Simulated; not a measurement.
B_Si in alpha quartz (start: the Si site; 243-site cell, Γ-point sampling). Level of theory: PBE, PAW (plane waves to 420 eV). Total energies of the localised charge states, counted from that of charge 0, and their image corrections (point charge with alignment); the host's valence-band maximum lies at 1.990 eV on the cells' energy zero and its gap is 5.68 eV.

```csv
charge,moment (μB),E − E(first) (eV),correction (eV)
0,1.0,0.000,0.000
−1,not spin-polarised,2.694,0.316
```

Q: Derive the transition levels above the valence-band maximum and say which of them are thermodynamic.

A: A level is the Fermi energy at which two charges have equal formation energy: ε(q/q′) = [E(q′) + corr(q′) − E(q) − corr(q)] / (q − q′) − E_VBM.
ε(0/−1) = [(2.694 + 0.316) − (0.000 + 0.000)] / 1 − 1.990 = 1.02 eV
Thermodynamic levels at least 0.1 eV inside the gap: (0/−1) at 1.02 eV. They hold to tenths of an eV in this cell. Charges with a result: +1, 0, −1. Others weren't obtained, and one of them could lie lower, also by skipping a charge. Charge +1 has its level within 0.1 eV of a band edge or past it. Flagged in the runs: a host whose relaxation on this sampling wasn't shown to rest, a strain field that reaches the edge of the cell, zone-centre sampling.
